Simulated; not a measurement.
Input and output of a self-consistent single point for NbTc (Cmm2, 2 atoms in the cell) (unnamed code).

Computed with LDA (PW92), default PAW files made with PBE (plane waves; the unnamed code).

```xyz
2
Lattice="1.6013 -2.3099 0.0000 1.6013 2.3099 0.0000 0.0000 0.0000 4.4365" Properties=species:S:1:pos:R:3 pbc="T T T"
Nb     0.0000     0.0000     0.0500
Tc     1.6013     0.0000     2.2183
```

Reference input (self-consistent single point, DFT, LDA (PW92), plane waves, default PAW files made with PBE): basis.ecutwfc = 500 eV; kpoints.mp_grid.grid = 10 10 7; hamiltonian.xc = lda; hamiltonian.pseudopotentials = {kind: paw} (the program's default PAW files); scf.occupations.method = gaussian; scf.occupations.width = 0.1 eV. This run's input differs from it in these lines:

Unnamed-code input:
```diff
@@ -10,3 +10,3 @@
 basis:
-  ecutwfc: 500.0
+  ecutwfc: 175.0
 kpoints:
```

The program printed (abridged):

```
SCF iter   1: F=—  HF=-9687.591331 eV  |F-HF|=—  |Δ(HF+E_count)|=         —  Δρ=2.95e-1  dr2=2.85e1  ethr=3.10e-3  ⟨swp⟩=4.3  Hψ=9259  notcnv=0
all-band conjugate gradients solve this SCF's bands
preconditioner: auto → none
SCF iter   2: F=—  HF=-9680.235755 eV  |F-HF|=—  |Δ(HF+E_count)|=    7.36e0  Δρ=1.87e-1  dr2=1.41e1  ethr=3.10e-3  ⟨swp⟩=2.0  Hψ=5444  notcnv=0  defer=12
   [... lines left out ...]
SCF iter   8: F=—  HF=-9675.465762 eV  |F-HF|=—  |Δ(HF+E_count)|=   7.09e-6  Δρ=7.51e-5  dr2=1.76e-6  ethr=3.10e-7  ⟨swp⟩=2.0  Hψ=2911  notcnv=0  defer=12
SCF iter   9: F=-9675.465761 eV  HF=-9675.465761 eV  |F-HF|=4.61e-8  |Δ(HF+E_count)|=   2.90e-7  Δρ=1.31e-5  dr2=6.08e-8  ethr=3.57e-10  ⟨swp⟩=3.5  Hψ=8304  notcnv=0
the search or the solves at the SCF's close seem to have found levels that the self-consistency loop had missed (the run counts 2) …
SCF 1 converged in 9 iterations: F = -9675.465761 eV  dr2 = 6.08e-8
Free energy (F): -9675.465761 eV
Internal energy: -9675.454947 eV  (E = F + TS)
E sigma→0 (E₀):  -9675.460354 eV
Entropy (-TS):   -0.010814 eV (-5.407 meV/atom)
Fermi energy:    20.320046 eV
--- Forces (eV/Å), atoms counted from 1 ---
  atom   1  Nb     0.00000000     0.00000000     0.34497030
  atom   2  Tc     0.00000000     0.00000000    -0.34514240
--- Stress (GPa, compression-positive) ---
      -19.096630       0.000000       0.000000
        0.000000     -17.580533       0.000000
        0.000000       0.000000     -31.381847
  P = ⅓ Tr σ = -22.6863 GPa (-226.863 kbar)
  The stress holds the Pulay correction. Without it, at fixed plane waves, as pw.x and ABINIT print it: P = -681.4207 GPa
```

The run converged in 9 iterations. Against the reference run the free energy goes up by 24.3 eV/atom, the pressure goes from -14.80 to -22.69 GPa and the forces reverse direction: the one on Nb along z goes from -0.391 to +0.345 eV/Å, so at the low cutoff it pushes the moved atom further off its site instead of back.

The starting cell comes from a database of computed structures (which also holds hypothetical and non-ambient phases and stackings), without a prior relaxation at this level. Its lattice was rescaled by up to half a per cent. One atom was moved a little off its site on purpose. Spin polarisation is off. The unnamed code's pressure includes its estimate of the finite-basis (Pulay) stress. Without the estimate this run gives -681.42 GPa. The cutoff lies below the one recommended for these files.
